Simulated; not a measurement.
Starting geometry of a relaxation of a model of amorphous Si$_{33}$N$_{40}$, as a machine-learned potential (CHGNet) left it. It is a model cell: composition and starting density were chosen by hand, and all elements were melted together. Formal charges leave 12 electrons over.

```yaml
crystal:
  lattice:
    - [9.43830, 0.00000, 0.00000]
    - [0.00000, 9.43830, 0.00000]
    - [0.00000, 0.00000, 9.43830]
  atoms:
    - { symbol: Si, position: [0.16590, 0.66529, 0.96429] }
    - { symbol: Si, position: [0.15408, 0.22301, 0.97234] }
    - { symbol: Si, position: [0.89514, 0.90645, 0.62261] }
    - { symbol: Si, position: [0.04018, 0.18737, 0.63708] }
    - { symbol: Si, position: [0.24565, 0.52091, 0.48366] }
    - { symbol: Si, position: [0.45294, 0.06474, 0.39545] }
    - { symbol: Si, position: [0.71313, 0.35798, 0.29333] }
    - { symbol: Si, position: [0.90265, 0.42857, 0.49853] }
    - { symbol: Si, position: [0.43757, 0.23747, 0.13579] }
    - { symbol: Si, position: [0.42640, 0.79378, 0.57924] }
    - { symbol: Si, position: [0.08477, 0.45966, 0.75127] }
    - { symbol: Si, position: [0.58309, 0.21046, 0.86332] }
    - { symbol: Si, position: [0.82299, 0.12674, 0.85869] }
    - { symbol: Si, position: [0.37837, 0.44347, 0.87435] }
    - { symbol: Si, position: [0.87711, 0.68805, 0.86677] }
    - { symbol: Si, position: [0.78324, 0.63852, 0.19800] }
    - { symbol: Si, position: [0.52783, 0.34156, 0.57880] }
    - { symbol: Si, position: [0.02434, 0.96164, 0.91588] }
    - { symbol: Si, position: [0.57012, 0.57761, 0.43291] }
    - { symbol: Si, position: [0.63836, 0.88496, 0.80521] }
    - { symbol: Si, position: [0.84438, 0.43733, 0.95258] }
    - { symbol: Si, position: [0.25135, 0.92875, 0.11778] }
    - { symbol: Si, position: [0.75147, 0.15033, 0.47687] }
    - { symbol: Si, position: [0.68347, 0.86157, 0.39116] }
    - { symbol: Si, position: [0.98938, 0.41750, 0.14044] }
    - { symbol: Si, position: [0.92329, 0.11307, 0.19835] }
    - { symbol: Si, position: [0.49271, 0.53005, 0.14526] }
    - { symbol: Si, position: [0.61385, 0.98744, 0.10162] }
    - { symbol: Si, position: [0.97611, 0.90183, 0.31797] }
    - { symbol: Si, position: [0.45685, 0.74470, 0.93120] }
    - { symbol: Si, position: [0.20257, 0.85534, 0.44866] }
    - { symbol: Si, position: [0.26465, 0.48239, 0.17199] }
    - { symbol: Si, position: [0.18866, 0.23799, 0.34303] }
    - { symbol: N, position: [0.42657, 0.47393, 0.50782] }
    - { symbol: N, position: [0.27617, 0.70006, 0.51488] }
    - { symbol: N, position: [0.14284, 0.16472, 0.49589] }
    - { symbol: N, position: [0.88140, 0.47610, 0.29050] }
    - { symbol: N, position: [0.49080, 0.56320, 0.95775] }
    - { symbol: N, position: [0.92256, 0.52179, 0.80456] }
    - { symbol: N, position: [0.75050, 0.29233, 0.88964] }
    - { symbol: N, position: [0.29981, 0.78180, 0.01407] }
    - { symbol: N, position: [0.15724, 0.86896, 0.26516] }
    - { symbol: N, position: [0.78404, 0.19107, 0.29567] }
    - { symbol: N, position: [0.76721, 0.97431, 0.51072] }
    - { symbol: N, position: [0.79504, 0.80214, 0.74682] }
    - { symbol: N, position: [0.07787, 0.47897, 0.56791] }
    - { symbol: N, position: [0.82614, 0.78891, 0.29014] }
    - { symbol: N, position: [0.56997, 0.96347, 0.28281] }
    - { symbol: N, position: [0.17709, 0.03947, 0.98019] }
    - { symbol: N, position: [0.68997, 0.44414, 0.48915] }
    - { symbol: N, position: [0.47901, 0.32589, 0.76066] }
    - { symbol: N, position: [0.34411, 0.15534, 0.27298] }
    - { symbol: N, position: [0.60765, 0.61898, 0.25259] }
    - { symbol: N, position: [0.58435, 0.74555, 0.49715] }
    - { symbol: N, position: [0.56241, 0.18191, 0.49528] }
    - { symbol: N, position: [0.02746, 0.87053, 0.50272] }
    - { symbol: N, position: [0.60055, 0.84751, 0.98658] }
    - { symbol: N, position: [0.79483, 0.61461, 0.01771] }
    - { symbol: N, position: [0.87616, 0.25762, 0.57005] }
    - { symbol: N, position: [0.30598, 0.32552, 0.01976] }
    - { symbol: N, position: [0.96505, 0.03994, 0.74511] }
    - { symbol: N, position: [0.47744, 0.80489, 0.75511] }
    - { symbol: N, position: [0.35782, 0.94756, 0.49901] }
    - { symbol: N, position: [0.10088, 0.27933, 0.79803] }
    - { symbol: N, position: [0.51892, 0.12725, 0.01939] }
    - { symbol: N, position: [0.87980, 0.03881, 0.01274] }
    - { symbol: N, position: [0.66434, 0.06431, 0.78357] }
    - { symbol: N, position: [0.11489, 0.55917, 0.10573] }
    - { symbol: N, position: [0.56142, 0.36028, 0.18944] }
    - { symbol: N, position: [0.06318, 0.24244, 0.16714] }
    - { symbol: N, position: [0.03217, 0.78040, 0.90736] }
    - { symbol: N, position: [0.23081, 0.54771, 0.82594] }
    - { symbol: N, position: [0.20976, 0.42059, 0.33227] }
```

All values below come from PBE, scalar-relativistic without spin-orbit coupling (plane waves to 420 eV, PAW). Sampling: the zone centre alone; Fermi-Dirac width 0.02 eV; no spin polarisation. The cell may change its shape at fixed volume.

Cut-offs for bonds: Si-Si 2.60 Å, Si-N 2.12 Å, N-N 1.70 Å. Two cations that share two anions don't count as bonded, nor two that share one unless they lie closer than Si-Si 2.38 Å.

Problem. What does the relaxation do?

Solution. The energy falls by 108 meV/atom in 21 steps, and the largest force component goes from 3.35 to 0.017 eV/Å. The run converged. Stress components of up to 1.2 GPa stay. Mean coordination at one set of cut-offs (Si counts its Si neighbours as well as N): Si 3.94 to 3.97, N 3.10 to 3.02. A later run seeded with moments lost them.

Problem. Which 6 atoms move most, and how (Å, apart from the cell's own change and a common shift)?

Solution. 
```
atom     dx     dy     dz
----  -----  -----  -----
Si28  -1.00  -0.20   0.06
N70   -0.16  -0.04   0.61
N37   -0.24  -0.04  -0.37
Si8   -0.03   0.26   0.34
N50   -0.22  -0.18  -0.21
Si25   0.10  -0.25  -0.16
```
